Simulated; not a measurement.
## V_Cd+V_S in metastable zinc-blende CdS

Method: PBE, PAW (plane waves to 420 eV). Cell: 64 sites, 2×2×2 repeats of a cell of 8 atoms; final energies on a 2×2×2 shifted mesh. Sites at the start: the Cd site; S 2.57 Å away. Finite-size correction: monopole term and site-potential alignment. Dielectric constants: PBE linear response of the host. Host gap at this level: 1.04 eV. Finite-size and sampling errors can reach tenths of an eV here. PBE underestimates the host's gap, which shifts levels and can delocalise carriers. Spin–orbit coupling is left out. Each state is the lowest found from its start.

Formation energies E_f are given with the Fermi level at the valence-band maximum. Chemical conditions: Cd-rich (Δμ(Cd) = 0.00 eV, Δμ(S) = -1.33 eV; only phases computed here count, gases as isolated molecules at 0 K); S-rich (Δμ(Cd) = -1.33 eV, Δμ(S) = 0.00 eV; only phases computed here count, gases as isolated molecules at 0 K). Reference phases: Cd: hcp Cd, S: S8 molecule in a box.

The name describes the start.

Charges with a result: +1, 0, −1. Others weren't obtained, and one of them could lie lower, also by skipping a charge.

```json
[
 {"charge": "+1*", "moment (μB)": "1.0", "largest move off a lattice site (Å)": "0.61", "image correction with alignment (eV)": "–", "E_f, Cd-rich (eV)": "–", "E_f, S-rich (eV)": "–", "above the lowest spin state (eV)": "0.00"},
 {"charge": "+1*", "moment (μB)": "1.0", "largest move off a lattice site (Å)": "0.61", "image correction with alignment (eV)": "–", "E_f, Cd-rich (eV)": "–", "E_f, S-rich (eV)": "–", "above the lowest spin state (eV)": "0.00"},
 {"charge": "0†", "moment (μB)": "0.0", "largest move off a lattice site (Å)": "0.61", "image correction with alignment (eV)": "0.06", "E_f, Cd-rich (eV)": "2.30", "E_f, S-rich (eV)": "2.30", "above the lowest spin state (eV)": "0.00"},
 {"charge": "0†", "moment (μB)": "not spin-polarised", "largest move off a lattice site (Å)": "0.61", "image correction with alignment (eV)": "0.06", "E_f, Cd-rich (eV)": "2.30", "E_f, S-rich (eV)": "2.30", "above the lowest spin state (eV)": "0.00"},
 {"charge": "−1*", "moment (μB)": "quenched", "largest move off a lattice site (Å)": "0.58", "image correction with alignment (eV)": "–", "E_f, Cd-rich (eV)": "–", "E_f, S-rich (eV)": "–", "above the lowest spin state (eV)": "0.00"},
 {"charge": "−1*", "moment (μB)": "quenched", "largest move off a lattice site (Å)": "0.58", "image correction with alignment (eV)": "–", "E_f, Cd-rich (eV)": "–", "E_f, S-rich (eV)": "–", "above the lowest spin state (eV)": "0.00"}
]
```

* At this level the carrier isn't localised at the defect: at charge +1 holes occupy the valence band; at charge −1 electrons occupy the conduction band. Such a state is shallow or no state of the defect, and this cell gives it no level.

† Not settled in this cell, so no level is given: charge 0: a correction for the charge's moments that the other states lack.

Starting moments that weren't kept: charge +1 began with 3 μB and ended with 1.0; charge 0 began with 2 μB and ended with 0.0; charge −1 began with 3 μB and ended with 0.0; charge −1 began with 1 μB and ended with 0.0.

Flagged in the runs: a strain field that reaches the edge of the cell.

All states together cost around 10 core-hours (rough).
